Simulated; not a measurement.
Consider this model of amorphous Si$_{24}$O$_{51}$B$_{2}$.

```
B2O51Si24
1.0
   10.14451    -0.13547     0.02787
   -0.13547    10.81736     0.19446
    0.02787     0.19446    10.48344
Si O B
24 51 2
Cartesian
  2.29769   3.73922  10.00066
  7.90558   3.81778   6.05049
  6.79016   9.47189   9.95458
  7.70065   5.85256   8.53583
  9.38198   1.35089   6.34133
  5.66822   1.40946   9.76265
  9.29277   8.25161   8.33762
  1.09390   5.97758   1.22512
  2.18208   7.24366   3.85687
  4.22106  10.24189   6.37776
  6.53899   4.44781   3.50375
  6.43314   9.90429   2.32625
  8.72294  10.26378   3.99290
  6.53900   1.49407   7.04376
  8.15801   4.78724   1.04859
  6.89319   2.27713   1.60261
  1.10552   9.07089  10.43000
  3.62330   5.28535   7.55423
  2.94657   0.64216   0.55728
  0.28242   8.68725   5.50731
  3.53393   9.89891   3.23335
  9.86798   0.03204   1.01186
  5.09884   7.74515   8.20208
  4.13179   5.44237   5.20515
  1.12686   7.35865   5.11299
  3.09033   4.22203   8.65681
  3.06954   0.22519   6.90749
  8.11877   1.07430   7.36379
  5.42659   8.67428   9.51146
  9.64214   5.46193   1.20034
  7.89535   4.68222   7.42628
  5.02578   4.77943   4.02410
  3.81984   6.70602   8.38348
  9.32208   2.95828   5.98975
  9.29086   1.21874  10.28218
  3.10566   0.36316   2.19465
  2.42090   8.69926   3.14667
  8.28050   3.14883   1.29827
  6.49630   6.86704   8.06827
  6.66371   2.75050   6.01474
  2.24010  10.20708  10.52685
  6.80325   0.24994   9.54570
  1.42166   7.37643   0.45079
  5.72984   0.27460   6.35585
  0.57203   8.94646   8.88376
  9.12343   6.66312   8.61910
  7.09877   5.31624   2.21127
  9.31659   8.41166   6.71493
  1.10775   1.13594   0.76710
  1.31669   9.85819   5.93005
  7.65965   4.68595   4.68606
  3.06904   2.31719   0.19439
  4.60259   8.75057   6.98361
  7.23419   9.66679   3.72871
  7.51408   5.28197  10.06345
  4.45178   0.54349  10.34829
  1.59606   6.16718   2.77301
  9.66818   8.96748   4.16511
  1.97460   4.79168   0.52173
  3.63752   6.81023   4.45791
  3.87980  10.21957   4.78646
  8.06601   9.03780   9.04561
  4.91265   9.41512   2.51439
  9.01116   0.47583   5.01763
  0.78799   3.11249   9.57737
  2.75954   5.03826   6.12709
  0.74598   1.05297   6.85425
  9.36117   0.30063   2.49471
  7.05240   9.04303   1.07424
  5.61468   2.06278   8.26970
  6.82591   0.67077   1.82419
  5.02873   5.30109   6.60678
  6.00827   2.47786   0.25327
  9.94984   9.29497   0.89002
  6.34821   2.90161   2.99973
  1.73812   0.12150   6.52190
  0.34178   2.04923  10.25747
```

Methods: PBE, scalar-relativistic without spin-orbit coupling; r2SCAN, scalar-relativistic without spin-orbit coupling; HSE06, scalar-relativistic without spin-orbit coupling. Neutral PBE cell, which sets geometry, pressure and energy: sampling: a 2×2×2 Γ-centred mesh; Fermi-Dirac width 0.02 eV; no spin polarisation. Exact exchange is cut at the faces of this 10 Å cell, which leaves hybrid gaps a finite-size error.

A CHGNet melt-quench gave the starting glass, which DFT then relaxed. O atoms were pushed apart under 1.9 Å during the dynamics, to hinder bonds among them. The hot cell started wider than the set density and was brought back towards it in steps. It is the lowest in DFT energy of 2 quenches. It is a model cell: composition and starting density were chosen by hand, and all elements were melted together. No dispersion term was used. Its density started from a set value of 2.18 and ended at 2.18 g/cm³. Cooling (nominally 480 K/ps over its main leg) ran many orders faster than in experiment, which tends to leave more defects and strain. Values belong to this one cell and scatter from quench to quench. The volume was held where the preparation left it and the shape relaxed.

### Question
Give the pressure, the energy against reference phases and the spacing of the highest filled and lowest empty levels.

### Answer

```json
{
  "Pressure on a 2×2×2 Γ-centred mesh": "3.3 kbar",
  "Largest force and stress component on that mesh (the relaxation ran on the zone centre alone)": "0.03 eV/Å and 0.4 GPa",
  "Energy relative to alpha cristobalite + B2O3 (P3_121) (lowest mix at this level among the phases computed, not always the ambient ones)": "0.134 eV/atom",
  "Level gap on a 2×2×2 Γ-centred mesh (PBE)": "5.00 eV",
  "Level gap at the zone centre (PBE)": "4.99 eV",
  "Level gap at the zone centre (r2SCAN)": "5.69 eV",
  "Level gap at the zone centre (HSE06)": "6.82 eV",
  "Distance between the nearest levels spread over more than a fifth of the atoms or a third of the atoms of their main element (six at least) (PBE, zone centre)": "5.38 eV"
}
```

### Question
At PBE and the zone centre, how localised are the states just below and above the Fermi level (participation number: the atoms over which a state spreads)?

### Answer
The highest filled state is spread over 7.9 atoms' worth, largest on O56, with weights by element (charge in smoothed Voronoi cells) O 0.95, Si 0.05, B 0.00. The lowest empty state is spread over 59.6 atoms' worth, largest on Si24, with weights by element (charge in smoothed Voronoi cells) O 0.70, Si 0.28, B 0.02.

At PBE the levels at the filled edge of the gap are localised (band-tail or defect states), and the nearest spread-out levels lie 5.4 eV apart at the zone centre.

Bonds are counted up to Si-Si 2.60 Å, Si-O 2.04 Å, Si-B 2.28 Å, O-O 1.58 Å, O-B 1.80 Å, B-B 1.97 Å. Two cations that share two anions don't count as bonded, nor two that share one unless they lie closer than Si-Si 2.38 Å, Si-B 2.09 Å, B-B 1.80 Å.

Added carriers, by PBE, scalar-relativistic without spin-orbit coupling on the zone centre alone. Charged cells keep the cell fixed and stand in a uniform background, with no image correction, at a width of 0.01 eV; where the count is odd the moment is locked at 1 μB, unless the neutral cell bore moments. Each starts from the undistorted neutral geometry alone. PBE's self-interaction favours spread-out carriers, so it can miss traps that a hybrid finds.

### Question
What happens at PBE when the cell takes an extra electron and the atoms relax?

### Answer
Relaxation lowers the charged cell by 0.55 eV. The largest moves are O32 0.59 Å, O66 0.46 Å, Si24 0.33 Å, O51 0.32 Å. The level that holds the added charge spreads over 3.0 atoms' worth, most on Si24 (weight 0.55): a localised (trapped) carrier, which neighbours of that atom can share. No bond crosses its cut-off with a change of over 0.15 Å. Made neutral again at that geometry, the cell lies +1.86 eV from the neutral start.

### Question
What happens at PBE when the cell takes a hole and the atoms relax?

### Answer
Relaxation lowers the charged cell by 0.19 eV. The largest moves are O56 0.65 Å, O42 0.28 Å, O52 0.27 Å, O41 0.22 Å. The level that was emptied spreads over 3.6 atoms' worth, most on O56 (weight 0.37): a localised (trapped) carrier, which neighbours of that atom can share. No bond crosses its cut-off with a change of over 0.15 Å. Made neutral again at that geometry, the cell lies +0.78 eV from the neutral start.
